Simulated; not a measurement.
A self-consistent single point of In2Ni3Se2 (R3m, 7 atoms in the cell) with the unnamed code.

Computed with LDA (PW92), harder PAW files (source: dft) made with PBE (plane waves; the unnamed code).

The change in words: lattice scaled by 0.98; basis.ecutwfc: 30.9 Ry → 67.6 Ry; hamiltonian.pseudopotentials: {kind: paw} (the program's default PAW files) → {kind: paw, source: dft}. Reference geometry:
```
In2Ni3Se2
1.0
    2.72363     1.57249     4.74104
   -2.72363     1.57249     4.74104
    0.00000    -3.14498     4.74104
In Ni Se
2 3 2
Direct
  0.00351   0.00351   0.00351
  0.50000   0.50000   0.50000
  0.00000   0.00000   0.50000
  0.50000   0.00000   0.00000
  0.00000   0.50000   0.00000
  0.28279   0.28279   0.28279
  0.71721   0.71721   0.71721
```

Reference input (self-consistent single point, DFT, LDA (PW92), plane waves, default PAW files made with PBE): basis.ecutwfc = 30.9 Ry; kpoints.mp_grid.grid = 4 4 4; hamiltonian.xc = lda; hamiltonian.pseudopotentials = {kind: paw} (the program's default PAW files); scf.occupations.method = fermi_dirac; scf.occupations.width = 0.0073 Ry. This run's input differs from it in these lines:

Unnamed-code input:
```diff
@@ -2,5 +2,5 @@
   lattice:
-    - [2.72363500, 1.57249100, 4.74104400]
-    - [-2.72363500, 1.57249100, 4.74104400]
-    - [0.00000000, -3.14498400, 4.74104400]
+    - [2.66916200, 1.54104100, 4.64622300]
+    - [-2.66916200, 1.54104100, 4.64622300]
+    - [0.00000000, -3.08208400, 4.64622300]
   atoms:
@@ -14,3 +14,3 @@
 basis:
-  ecutwfc: 30.9 Ry
+  ecutwfc: 67.6 Ry
 kpoints:
@@ -19,3 +19,3 @@
   xc: lda
-  pseudopotentials: { kind: paw }
+  pseudopotentials: { kind: paw, source: dft }
 scf:
```

Output (repeated stretches shortened):

```
SCF iter   1: F=—  HF=-45756.175532 eV  |F-HF|=—  |Δ(HF+E_count)|=         —  Δρ=2.06e-1  dr2=7.34e1  ethr=3.10e-3  ⟨swp⟩=5.1  Hψ=3124  notcnv=0  defer=15
all-band conjugate gradients solve this SCF's bands
preconditioner: auto → Kerker (q_TF=auto, 2.779 Å⁻¹)
SCF iter   2: F=—  HF=-45746.468929 eV  |F-HF|=—  |Δ(HF+E_count)|=    9.71e0  Δρ=6.67e-2  dr2=1.53e1  ethr=3.10e-3  ⟨swp⟩=3.0  Hψ=2180  notcnv=0  defer=50
   [... lines left out ...]
SCF iter   8: F=—  HF=-45742.168124 eV  |F-HF|=—  |Δ(HF+E_count)|=   4.06e-4  Δρ=2.12e-4  dr2=4.64e-5  ethr=9.08e-7  ⟨swp⟩=2.0  Hψ=1507  notcnv=0  defer=51
SCF iter   9: F=—  HF=-45742.168175 eV  |F-HF|=—  |Δ(HF+E_count)|=   5.07e-5  Δρ=5.66e-5  dr2=4.09e-6  ethr=3.62e-8  ⟨swp⟩=2.0  Hψ=1515  notcnv=0  defer=51
SCF iter  10: F=—  HF=-45742.168174 eV  |F-HF|=—  |Δ(HF+E_count)|=   1.06e-6  Δρ=1.47e-5  dr2=2.53e-7  ethr=3.19e-9  ⟨swp⟩=2.0  Hψ=1470  notcnv=0  defer=51
SCF iter  11: F=-45742.168174 eV  HF=-45742.168174 eV  |F-HF|=4.18e-9  |Δ(HF+E_count)|=   4.48e-8  Δρ=4.07e-6  dr2=1.29e-8  ethr=7.81e-11  ⟨swp⟩=10.5  Hψ=4107  notcnv=0
SCF 1 converged in 11 iterations: F = -45742.168174 eV  dr2 = 1.29e-8
Free energy (F): -45742.168174 eV
Internal energy: -45742.059420 eV  (E = F + TS)
E sigma→0 (E₀):  -45742.113797 eV
Entropy (-TS):   -0.108753 eV (-15.536 meV/atom)
Fermi energy:    15.287936 eV
--- Forces (eV/Å), atoms counted from 1 ---
  atom   1  In     0.00000000     0.00000002    -0.23441434
  atom   2  In     0.00000000    -0.00000000     0.01732041
  atom   3  Ni     0.00000000    -0.03282256     0.05861548
  atom   4  Ni     0.02842516     0.01641127     0.05861548
  atom   5  Ni    -0.02842516     0.01641127     0.05861548
  atom   6  Se    -0.00000000    -0.00000002     0.34014316
  atom   7  Se     0.00000000     0.00000002    -0.29892760
--- Stress (GPa, compression-positive) ---
       -1.240275       0.000000       0.000000
        0.000000      -1.240275      -0.000000
        0.000000      -0.000000      -0.178980
  P = ⅓ Tr σ = -0.8865 GPa (-8.865 kbar)
  The stress holds the Pulay correction. Without it, at fixed plane waves, as pw.x and ABINIT print it: P = -0.9249 GPa
```

The run converged in 11 iterations. Against the reference run the pressure goes from -7.00 to -0.89 GPa and the largest force goes from 0.475 to 0.340 eV/Å.

The starting cell comes from a database of computed structures (which also holds hypothetical and non-ambient phases and stackings), without a prior relaxation at this level. Its lattice was rescaled by up to half a per cent. One atom was moved a little off its site on purpose. For this run, on top of that: lattice scaled by 0.98. Spin polarisation is off, so a magnetic state, if there is one, cannot be reached. The unnamed code's pressure includes its estimate of the finite-basis (Pulay) stress.

Cost on one core of a shared machine: roughly 30 s.
